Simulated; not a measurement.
# A computed series for CdSiP2: element substitutions

Take CdSiP₂ in the chalcopyrite structure (space group I-42d, No. 122; a = 5.644 Å, c = 10.500 Å) as the base.

Each row replaces one element on all its sites; cell and atoms are relaxed.

Method: PBEsol, PAW, cutoff 420 eV, no SOC.

```csv
change,lattice parameter a,band gap
base,5.644 Å,1.24 eV
P → Al,(withheld),zero
P → Bi,(withheld),zero
Cd → Zn,5.353 Å,(withheld)
```

**Question.** Complete the table.

**Answer.** 
- P → Al, lattice parameter a: 7.569 Å
- P → Bi, lattice parameter a: 6.530 Å
- Cd → Zn, band gap: 1.16 eV

Spin-orbit coupling, missing from the scalar runs, can matter with Bi. Stability against distortions was not tested. As relaxed here, Al2CdSi and CdBi2Si are hypothetical phases, not in the database extracts checked. The final runs are not spin-polarised. Al2CdSi changed shape or symmetry markedly on relaxing and may have left the parent's structure type. A zero or small gap of CdBi2Si can be the functional's error rather than a property of the material.
